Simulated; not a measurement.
Consider a 24-atom cell of (Zr,Ce)O2 started in the polar orthorhombic (Pca2_1) structure, site fractions Zr 0.500, Ce 0.500, short-range order -0.50 among the nearest mixed sites of the first mixed sublattice (0 is random, a negative value favours unlike neighbours), space group Pna2_1 at the end, an ordered arrangement that its symmetry holds. Its start:

```xyz
24
Lattice="5.5017 0.0000 0.0000 0.0000 10.6061 0.0000 0.0000 0.0000 5.3227" Properties=species:S:1:pos:R:3 pbc="T T T"
Ce     2.9253     3.9588     1.4401
Zr     2.8709     9.1513     1.3705
Zr     5.3817     3.8483     4.0319
Ce     5.3272     9.2619     4.1014
Ce     2.5764     1.3442     4.1014
Zr     2.6308     6.7578     4.0319
Zr     0.1200     1.4548     1.3705
Ce     0.1745     6.6472     1.4401
O      4.8631     4.8949     0.5209
O      4.5389    10.3831     0.6336
O      3.7137     5.0801     3.2949
O      3.3894    10.1979     3.1823
O      0.6386     0.4081     3.1823
O      0.9628     5.5260     3.2949
O      1.7880     0.2229     0.6336
O      2.1123     5.7112     0.5209
O      1.4126     2.8231     2.7206
O      1.5257     8.0942     2.7248
O      1.2252     2.7912     0.0635
O      1.3383     8.1261     0.0592
O      4.0891     2.4800     0.0592
O      3.9760     7.8149     0.0635
O      4.2765     2.5118     2.7248
O      4.1634     7.7830     2.7206
```

All values below come from PBE (plane waves to 420 eV, PAW). Spin–orbit coupling is left out; the runs are not spin-polarised; PBE gaps are too small against experiment; cerium has no Hubbard term. Its k-point mesh 4×2×4, Fermi–Dirac width 0.01 eV.

Q: Predict the alloy's volume, bond lengths and gap.

A: The volume per atom is 12.80 Å³ and the Ce–O bonds (within 1.22 times the sum of covalent radii) comes out as 2.389 Å on average, from 2.118 to 2.732 (32). The O–Zr bonds (within 1.22 times the sum of covalent radii) comes out as 2.189 Å on average, from 2.120 to 2.294 (28) and the check of the structure type comes out as not passed: over a tenth of the atoms count other neighbours than the ideal type within 1.2 times their shortest bond (scaled by covalent radii), so no mixing enthalpy is given. The PBE gap over the mesh and listed points off it is 1.81 eV.
